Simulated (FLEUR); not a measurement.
Input and output of a self-consistent single point for TePd₃ (I4/mmm, 4 atoms in the cell) (FLEUR).

Level of theory: PBEsol, all-electron FLAPW (FLEUR), scalar-relativistic valence.

```
TePd3
1.0
   -2.20553     2.20553     3.26346
    2.20553    -2.20553     3.26346
    2.20553     2.20553    -3.26346
Te Pd
1 3
Direct
  0.00000   0.00000   0.00000
  0.75000   0.25000   0.50000
  0.25000   0.75000   0.50000
  0.50000   0.50000   0.00000
```

Reference input (self-consistent single point, DFT, LDA (Vosko-Wilk-Nusair), all-electron FLAPW (FLEUR), scalar-relativistic valence): Kmax = 4.2 1/bohr; GmaxXC = 16.8 1/bohr; xcFunctional = vwn; jspins = 1; l_soc = F; mode = gauss; fermiSmearingEnergy = 0.00734986 Htr; mesh (inpgen div1-3) = 9 9 9; inpgen gamma flag = false; Gmax = 16.8 1/bohr; numbands = 0; maxIterBroyd = 99. This run's input differs from it in these lines:

```diff
@@ -16,3 +16,3 @@
 &comp jspins=1 /
-&exco xctyp='vwn' /
+&exco xctyp='PBEs' /
 &kpt div1=9 div2=9 div3=9 /
@@ -29,3 +29,3 @@
       <coreElectrons ctail="T" frcor="F" kcrel="0" coretail_lmax="0"/>
-      <xcFunctional name="vwn" relativisticCorrections="F"/>
+      <xcFunctional name="PBEs" relativisticCorrections="F"/>
       <magnetism jspins="1"/>
```

Output (repeated stretches shortened):

```
 Iteration:     1   Distance:       8.65450467 me/bohr^3
 Iteration:     2   Distance:       7.69932961 me/bohr^3
 Iteration:     3   Distance:       4.29242057 me/bohr^3
 Iteration:     4   Distance:       2.57703852 me/bohr^3
 Iteration:     5   Distance:       2.35924046 me/bohr^3
   [... 7 lines left out ...]
 Iteration:    13   Distance:       0.00088883 me/bohr^3
 Iteration:    14   Distance:       0.00026124 me/bohr^3
 Iteration:    15   Distance:       0.00015953 me/bohr^3
 Iteration:    16   Distance:       0.00000889 me/bohr^3
 Run finished successfully
 Stop message:
   Structural relaxation: Done

[file out, last iteration]
             iter=     17
[...]
          total density-effective poten   -3.6122501622E+04
          total charge density-energy d   -5.9867950334E+02
 Updated energy parameters for spin:           1
[...]
 fermi energy and band-weighting factors:
    1.206233

[...]
FERMIE:
          first approx. to ef    (T=0)  :   0.476268 htr   (energy of the highest occ. eigenvalue)
          number of occ. states  (T=0)  :       2397
          first approx. to seigv (T=0)  : -21.357110 htr
          sum of weights of occ. states :  32.004115
          sum of semicore charge        :   0.000000 e
          fermi energy=   0.47911 har   work function= -13.03716 ev
          number of valence electrons=  64.00000
   [... lines left out ...]
     k-point=   70
      0.000
     k-point=   71
      0.000
     k-point=   72
      0.000
     k-point=   73
      0.000
     k-point=   74
      0.000
     k-point=   75
      0.000
          sum of eigenvalues-correction=   -21.36164
          sum of weight                =    32.00000
          total moment                 =     0.00000
 Direct bandgap for spin            1 :    2.0418453801132608E-003  Htr
 at k-point           37  with
```

The run converged in 16 iterations. FLEUR gives forces in its relaxation mode, with a further iteration, so its stop message speaks of a relaxation. 

The starting cell comes from a database of computed structures (which also holds hypothetical and non-ambient phases and stackings), without a prior relaxation at this level. Its lattice was rescaled by a random factor within 2.5 % of one. Spin-orbit coupling is off. Spin polarisation is off. Values depend on the basis (sphere radii, cutoffs, local orbitals), which need not be converged. The log's line on a gap gives a spacing of levels on this mesh, which the program prints for metals too.

Cost on one core of a shared machine: roughly 2 min.
